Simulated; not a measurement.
# GaN: response to strain

The reference is GaN in the zinc blende structure (space group F-43m, No. 216).

```xyz
2
Lattice="0.0000 2.2277 2.2277 2.2277 0.0000 2.2277 2.2277 2.2277 0.0000" Properties=species:S:1:pos:R:3 pbc="T T T"
Ga     0.0000     0.0000     0.0000
N      1.1138     1.1138     1.1138
```

Cartesian axes are those of the cell as printed.

Strains are applied to the cell and any free atomic positions relax; under biaxial strain the out-of-plane vector relaxes too.

Computed with an electronic-structure code, LDA, PAW, cutoff 420 eV, no spin-orbit coupling.

Candidates:
(a) biaxial strain −2.50 %, plane normal [001], relaxed out of plane
(b) biaxial strain −3.00 %, plane normal [001], relaxed out of plane
(c) biaxial strain −2.00 %, plane normal [001], relaxed out of plane

Question: Order them by out-of-plane strain, lowest first.

Answer: (c) biaxial strain −2.00 %, plane normal [001], relaxed out of plane (+2.14 %), (a) biaxial strain −2.50 %, plane normal [001], relaxed out of plane (+2.66 %), (b) biaxial strain −3.00 %, plane normal [001], relaxed out of plane (+3.17 %)

Stability against distortions was not tested. This is not the structure that GaN has at room temperature and ambient pressure.
